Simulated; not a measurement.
V_Si in HfSiO4 (I4_1/amd) (start: the Si site; 96-site cell, 2×2×2 shifted sampling). The numbers are results of PBE, PAW (plane waves to 420 eV), not measurements. Total energies of the localised charge states, counted from that of charge −2, and their image corrections (point charge with alignment); the host's valence-band maximum lies at 9.628 eV on the cells' energy zero and its gap is 5.31 eV.

```
charge         moment (μB)  E − E(first) (eV)  correction (eV)
------  ------------------  -----------------  ---------------
−2                     2.0              0.000            0.904
−3                     1.0             10.200            1.668
−4      not spin-polarised             20.441            2.626
```

Q: Derive the transition levels above the valence-band maximum and say which of them are thermodynamic.

A: A level is the Fermi energy at which two charges have equal formation energy: ε(q/q′) = [E(q′) + corr(q′) − E(q) − corr(q)] / (q − q′) − E_VBM.
ε(−2/−3) = [(10.200 + 1.668) − (0.000 + 0.904)] / 1 − 9.628 = 1.34 eV
ε(−3/−4) = [(20.441 + 2.626) − (10.200 + 1.668)] / 1 − 9.628 = 1.57 eV
Thermodynamic levels at least 0.1 eV inside the gap: (−2/−3) at 1.34 eV; (−3/−4) at 1.57 eV. Corrections reach 2.63 eV, so the levels may be off by several tenths of an eV. That is more than the distance between them, so their order, and with it a stable range for charge −3, holds for these numbers but isn't settled. Charges from −2 to −4 were run; one beyond them could lie lower near a band edge. Flagged in the runs: a doubtful potential alignment, a host whose relaxation on this sampling wasn't shown to rest, a strain field that reaches the edge of the cell.
